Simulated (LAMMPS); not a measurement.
Consider a symmetric tilt boundary about [1-10] in W (bcc), boundary plane (332) of one grain on (-3-32) of the other (0 K).

Method: classical force field (static), pair style eam/alloy, file W_zhou.eam.alloy (LAMMPS).

| Quantity | Result |
|---|---|
| boundary energy (lowest found) | 2.02 J/m² |
| excess volume | 0.25 Å |
| Σ | 11 |
| rotation about the axis | 129.5 ° |
| disorientation (full cubic symmetry) | 50.48 ° |
| largest excess energy of an atom | 0.55 eV |
| lattice constant at 0 K | 3.165 Å |
| cost | roughly 50 core-seconds |

Potential: file W_zhou.eam.alloy of the LAMMPS distribution; its header cites Zhou et al, Acta Mater, 49, 4005 (2001).
